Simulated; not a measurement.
## WC-type MoN (1 0 0) on silicon (0 0 1) (film strained to the substrate, started from cuts of the bulks and a machine-learned relaxation; slabs Si60 and Mo36N36, which can lie off the formulas)

A periodic stack without vacuum, WC-type MoN (1 0 0) on silicon (0 0 1) (film strained to the substrate, started from cuts of the bulks and a machine-learned relaxation; slabs Si60 and Mo36N36, which can lie off the formulas): substrate slab Si60, film Mo36N36, surface cells [[-3, -1], [-1, -2]] and [[0, -3], [3, 0]], film strained by +0.4 and +1.1 %, outermost planes Si/Si and N/Mo as cut, which need not be the usual terminations and can put a slab off its formula.

The start was prepared with a machine-learned potential, and the result is one local minimum, with the in-plane cell held and forces under 0.04 eV/Å; the film can end far from its bulk form.

Level of theory: PBE (plane waves to 420 eV, PAW). Spin–orbit coupling is left out; the runs are not spin-polarised; PBE gaps are too small against experiment. Its k-point mesh 3×3×1, Fermi–Dirac width 0.05 eV.

```
Property                                                                                                                  Value
--------------------------------------------------------------------------------  ---------------------------------------------
interface area                                                                                                          74.8 Å²
period                                                                                                                  26.70 Å
heights between the nearest atoms of the two slabs at the two interfaces                                        1.27 and 1.74 Å
Mo–Si contacts across the interfaces within 1.22 times the sum of covalent radii                                23, mean 2.76 Å
N–Si contacts across the interfaces within 1.22 times the sum of covalent radii                                  6, mean 1.83 Å
estimate of the barrier                                                           withheld, since the two interfaces are unlike
slope of the mean potential energy in the substrate                                                              -1.5 MV/cm × e
```

```yaml
crystal:
  lattice:
    - [8.64854, 0.00043, 0.07053]
    - [0.00032, 8.64834, -0.09277]
    - [-0.21757, -2.59059, 26.73125]
  atoms:
    - { symbol: Si, position: [0.78627, 0.61473, 0.08440] }
    - { symbol: Si, position: [0.40219, 0.82027, 0.08089] }
    - { symbol: Si, position: [0.60997, 0.22885, 0.08773] }
    - { symbol: Si, position: [0.19486, 0.41653, 0.08806] }
    - { symbol: Si, position: [0.01859, 0.02816, 0.08472] }
    - { symbol: Si, position: [0.56970, 0.64419, 0.02869] }
    - { symbol: Si, position: [0.23402, 0.96164, 0.02871] }
    - { symbol: Si, position: [0.40215, 0.30725, 0.04124] }
    - { symbol: Si, position: [0.95865, 0.43419, 0.04228] }
    - { symbol: Si, position: [0.84720, 0.18085, 0.04225] }
    - { symbol: Si, position: [0.90232, 0.35673, 0.18989] }
    - { symbol: Si, position: [0.49351, 0.55975, 0.18789] }
    - { symbol: Si, position: [0.70677, 0.95475, 0.18578] }
    - { symbol: Si, position: [0.31151, 0.15220, 0.18796] }
    - { symbol: Si, position: [0.09762, 0.75584, 0.18586] }
    - { symbol: Si, position: [0.69932, 0.44360, 0.14108] }
    - { symbol: Si, position: [0.29542, 0.64232, 0.13406] }
    - { symbol: Si, position: [0.50915, 0.03392, 0.13388] }
    - { symbol: Si, position: [0.10568, 0.23709, 0.14131] }
    - { symbol: Si, position: [0.90217, 0.83702, 0.13149] }
    - { symbol: Si, position: [0.80153, 0.68913, 0.28915] }
    - { symbol: Si, position: [0.40225, 0.88986, 0.28960] }
    - { symbol: Si, position: [0.60127, 0.28988, 0.29069] }
    - { symbol: Si, position: [0.20338, 0.49066, 0.29067] }
    - { symbol: Si, position: [0.00296, 0.09043, 0.28913] }
    - { symbol: Si, position: [0.60242, 0.77431, 0.23780] }
    - { symbol: Si, position: [0.20212, 0.97098, 0.23781] }
    - { symbol: Si, position: [0.40239, 0.37318, 0.23932] }
    - { symbol: Si, position: [0.00409, 0.57424, 0.23916] }
    - { symbol: Si, position: [0.80038, 0.17186, 0.23910] }
    - { symbol: Si, position: [0.90221, 0.42398, 0.39176] }
    - { symbol: Si, position: [0.50467, 0.62568, 0.39323] }
    - { symbol: Si, position: [0.70368, 0.02049, 0.39139] }
    - { symbol: Si, position: [0.29975, 0.22329, 0.39319] }
    - { symbol: Si, position: [0.10067, 0.82716, 0.39138] }
    - { symbol: Si, position: [0.70239, 0.50757, 0.34108] }
    - { symbol: Si, position: [0.30467, 0.70816, 0.34174] }
    - { symbol: Si, position: [0.49977, 0.10638, 0.34172] }
    - { symbol: Si, position: [0.10201, 0.30659, 0.34105] }
    - { symbol: Si, position: [0.90218, 0.90658, 0.33952] }
    - { symbol: Si, position: [0.80659, 0.75645, 0.49698] }
    - { symbol: Si, position: [0.40208, 0.95851, 0.49516] }
    - { symbol: Si, position: [0.60475, 0.34858, 0.49172] }
    - { symbol: Si, position: [0.19942, 0.56603, 0.49175] }
    - { symbol: Si, position: [0.99773, 0.16157, 0.49691] }
    - { symbol: Si, position: [0.60620, 0.84263, 0.44509] }
    - { symbol: Si, position: [0.19814, 0.04090, 0.44502] }
    - { symbol: Si, position: [0.40211, 0.44115, 0.44325] }
    - { symbol: Si, position: [0.99915, 0.64450, 0.44161] }
    - { symbol: Si, position: [0.80508, 0.23671, 0.44158] }
    - { symbol: Si, position: [0.90194, 0.49387, 0.60201] }
    - { symbol: Si, position: [0.47970, 0.61508, 0.59063] }
    - { symbol: Si, position: [0.67926, 0.07846, 0.59585] }
    - { symbol: Si, position: [0.32426, 0.36592, 0.59065] }
    - { symbol: Si, position: [0.12506, 0.90588, 0.59600] }
    - { symbol: Si, position: [0.70605, 0.55770, 0.54437] }
    - { symbol: Si, position: [0.31202, 0.76990, 0.54597] }
    - { symbol: Si, position: [0.49189, 0.18112, 0.54594] }
    - { symbol: Si, position: [0.09790, 0.39181, 0.54436] }
    - { symbol: Si, position: [0.90220, 0.97675, 0.54984] }
    - { symbol: Mo, position: [0.40186, 0.52296, 0.68745] }
    - { symbol: Mo, position: [0.07352, 0.52415, 0.68680] }
    - { symbol: Mo, position: [0.73044, 0.52129, 0.68680] }
    - { symbol: Mo, position: [0.39683, 0.85362, 0.68551] }
    - { symbol: Mo, position: [0.06518, 0.84975, 0.68403] }
    - { symbol: Mo, position: [0.73596, 0.85895, 0.68437] }
    - { symbol: Mo, position: [0.40585, 0.19067, 0.68546] }
    - { symbol: Mo, position: [0.06656, 0.18466, 0.68445] }
    - { symbol: Mo, position: [0.73671, 0.19340, 0.68398] }
    - { symbol: N, position: [0.23659, 0.67861, 0.65953] }
    - { symbol: N, position: [0.90281, 0.66118, 0.65068] }
    - { symbol: N, position: [0.55632, 0.67895, 0.65252] }
    - { symbol: N, position: [0.22356, 0.00832, 0.64997] }
    - { symbol: N, position: [0.90168, 0.01354, 0.65953] }
    - { symbol: N, position: [0.58014, 0.01181, 0.64962] }
    - { symbol: N, position: [0.24683, 0.34399, 0.65254] }
    - { symbol: N, position: [0.90020, 0.35942, 0.65078] }
    - { symbol: N, position: [0.56569, 0.34849, 0.65968] }
    - { symbol: Mo, position: [0.40149, 0.38168, 0.77647] }
    - { symbol: Mo, position: [0.06836, 0.38434, 0.77510] }
    - { symbol: Mo, position: [0.73460, 0.38765, 0.77594] }
    - { symbol: Mo, position: [0.40072, 0.72341, 0.77631] }
    - { symbol: Mo, position: [0.06746, 0.71627, 0.77613] }
    - { symbol: Mo, position: [0.73392, 0.71919, 0.77525] }
    - { symbol: Mo, position: [0.40212, 0.05184, 0.77428] }
    - { symbol: Mo, position: [0.06718, 0.05305, 0.77496] }
    - { symbol: Mo, position: [0.73673, 0.05158, 0.77544] }
    - { symbol: N, position: [0.24075, 0.54109, 0.74876] }
    - { symbol: N, position: [0.90307, 0.54214, 0.74639] }
    - { symbol: N, position: [0.56506, 0.54537, 0.74856] }
    - { symbol: N, position: [0.22796, 0.87664, 0.74643] }
    - { symbol: N, position: [0.89882, 0.87188, 0.74638] }
    - { symbol: N, position: [0.57116, 0.87728, 0.74454] }
    - { symbol: N, position: [0.23225, 0.20678, 0.74435] }
    - { symbol: N, position: [0.90130, 0.21304, 0.74623] }
    - { symbol: N, position: [0.57223, 0.20738, 0.74664] }
    - { symbol: Mo, position: [0.40194, 0.25012, 0.87105] }
    - { symbol: Mo, position: [0.06890, 0.24937, 0.87029] }
    - { symbol: Mo, position: [0.73496, 0.25138, 0.87047] }
    - { symbol: Mo, position: [0.40355, 0.58541, 0.86991] }
    - { symbol: Mo, position: [0.07173, 0.58460, 0.87014] }
    - { symbol: Mo, position: [0.73971, 0.58284, 0.87003] }
    - { symbol: Mo, position: [0.40040, 0.91666, 0.86956] }
    - { symbol: Mo, position: [0.06416, 0.91902, 0.86998] }
    - { symbol: Mo, position: [0.73244, 0.91702, 0.87018] }
    - { symbol: N, position: [0.23655, 0.40519, 0.83932] }
    - { symbol: N, position: [0.90170, 0.40741, 0.83805] }
    - { symbol: N, position: [0.56665, 0.40497, 0.83828] }
    - { symbol: N, position: [0.23577, 0.74027, 0.83845] }
    - { symbol: N, position: [0.90186, 0.73956, 0.83855] }
    - { symbol: N, position: [0.56693, 0.74203, 0.83836] }
    - { symbol: N, position: [0.23541, 0.07456, 0.83735] }
    - { symbol: N, position: [0.90193, 0.07299, 0.83759] }
    - { symbol: N, position: [0.56943, 0.07306, 0.83875] }
    - { symbol: Mo, position: [0.39268, 0.11240, 0.96205] }
    - { symbol: Mo, position: [0.06411, 0.11174, 0.95876] }
    - { symbol: Mo, position: [0.72590, 0.11150, 0.95787] }
    - { symbol: Mo, position: [0.41108, 0.44890, 0.96162] }
    - { symbol: Mo, position: [0.07781, 0.44772, 0.95776] }
    - { symbol: Mo, position: [0.73987, 0.44821, 0.95885] }
    - { symbol: Mo, position: [0.40206, 0.78145, 0.96344] }
    - { symbol: Mo, position: [0.06988, 0.78321, 0.95752] }
    - { symbol: Mo, position: [0.73415, 0.77608, 0.95766] }
    - { symbol: N, position: [0.23413, 0.27023, 0.93371] }
    - { symbol: N, position: [0.90235, 0.27110, 0.93214] }
    - { symbol: N, position: [0.57069, 0.27241, 0.93341] }
    - { symbol: N, position: [0.24492, 0.60684, 0.93457] }
    - { symbol: N, position: [0.90695, 0.60604, 0.93412] }
    - { symbol: N, position: [0.57510, 0.59895, 0.92863] }
    - { symbol: N, position: [0.22834, 0.94169, 0.92857] }
    - { symbol: N, position: [0.89668, 0.93731, 0.93387] }
    - { symbol: N, position: [0.55843, 0.93707, 0.93487] }
```
